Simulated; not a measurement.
System: NiAs-type CoSb. Method: PBEsol (plane waves, PAW).

Output (set-up and result lines):

```
Crystal: 4 atoms, lattice volume = 64.856 Å³
Basis set: ecut = 520 eV, 1753 PW (Γ), exchange–correlation on 60×60×80 points (8 copies of the dense FFT grid, shifted against one another)
Bands: 39, of which v1, the nominal top of the filled ones, is band 32 counted from 1 (31 counted from 0)
Symmetry: 24 space group operations
Space group: P63/mmc (ITA 194), of the structure as read, at distance tolerance 4.0e-5 Å
k-points: 259 of 3888
Functional: x = pbesol(κ = 0.804, μ = 0.12345679012345678), c = pbesol(β = 0.046)
SCF iter   1: F=—  HF=-23003.007744 eV  |F-HF|=—  |Δ(HF+E_count)|=         —  Δρ=1.44e-2  dr2=7.37e-2
SCF iter   2: F=—  HF=-23002.997549 eV  |F-HF|=—  |Δ(HF+E_count)|=   1.02e-2  Δρ=4.66e-3  dr2=8.14e-3
  ...
SCF iter   9: F=—  HF=-23002.996545 eV  |F-HF|=—  |Δ(HF+E_count)|=  9.17e-10  Δρ=8.51e-7  dr2=6.19e-10
SCF iter  10: F=-23002.996545 eV  HF=-23002.996545 eV  |F-HF|=3.64e-12  |Δ(HF+E_count)|=  9.46e-11  Δρ=1.32e-7  dr2=4.35e-12
SCF 1 converged in 10 iterations: F = -23002.996545 eV  dr2 = 4.35e-12
SCF converged after 10 iterations
Free energy (F): -23002.996545 eV
Internal energy: -23002.976142 eV  (E = F + TS)
E sigma→0 (E₀):  -23002.986343 eV
Fermi energy:    16.045102 eV
--- Forces (eV/Å), atoms counted from 1 ---
  atom   1  Co    -0.00000000     0.00000000     0.00000000
  atom   2  Co     0.00000000     0.00000000    -0.00000000
  atom   3  Sb     0.00000000     0.00000000     0.00000000
  atom   4  Sb     0.00000000     0.00000000     0.00000000
--- Stress (GPa, compression-positive) ---
       -0.003389       0.000000       0.000000
       -0.000000      -0.003389       0.000000
        0.000000       0.000000      -0.006750
  P = ⅓ Tr σ = -0.0045 GPa (-0.045 kbar)
```

Question: Write an input file that could have produced this run (the log leaves some choices open).

Answer: This is not unique; one that fits is 
Input:
```yaml
crystal:
  lattice:
    - [1.9123905199, -3.3123575443, 0.0]
    - [1.9123905199, 3.3123575443, 0.0]
    - [0.0, 0.0, 5.1192445744]
  atoms:
    - { symbol: Co, position: [0.0, 0.0, 0.5] }
    - { symbol: Co, position: [0.0, 0.0, 0.0] }
    - { symbol: Sb, position: [0.3333333333, 0.6666666667, 0.25] }
    - { symbol: Sb, position: [0.6666666667, 0.3333333333, 0.75] }
basis:
  ecutwfc: 520
  ecutrho_ratio: 4
  xc_grid: 2
kpoints:
  mp_grid: { grid: [18, 18, 12] }
hamiltonian:
  xc: pbesol
  dispersion: none
  pseudopotentials: { kind: paw }
scf:
  occupations: { method: fermi_dirac, width: 0.05 }
  convergence: { dr2_threshold: 0.0000000004 }
output:
  forces: true
  stress: true
  eigenvalues: true
```

The PAW data were made under PBE.

Computing time: very roughly 40 core-seconds.

The program is a first-principles code.
